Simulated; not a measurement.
## ZnGeP2, response to strain

Take ZnGeP$_{2}$ in the chalcopyrite structure (space group I-42d, No. 122; a = 5.4243 Å, c = 10.7097 Å) as the base. Axes: x, y, z lie along a, b, c of the conventional cell.

Strains are applied to the cell and any free atomic positions relax.

Method: PBEsol, PAW, 420 eV (without spin-orbit coupling).

Notes on the quantities. energy relative to the base: free energy F; pressure: mean of the normal stresses, compression positive.

```tsv
change	band gap	energy relative to the base	smallest direct gap	pressure	width of the top valence band
base	1.07 eV	0 meV/atom	1.24 eV	0.00 GPa	1.50 eV
uniaxial strain ε_zz = +0.75 %	1.09 eV	+0.4 meV/atom	1.32 eV	-0.62 GPa	1.44 eV
uniaxial strain ε_zz = +1.50 %	1.11 eV	+1.8 meV/atom	1.30 eV	-1.21 GPa	1.40 eV
uniaxial strain ε_zz = +2.25 %	1.09 eV	+4.0 meV/atom	1.22 eV	-1.77 GPa	1.38 eV
```

Stability against distortions was not tested.
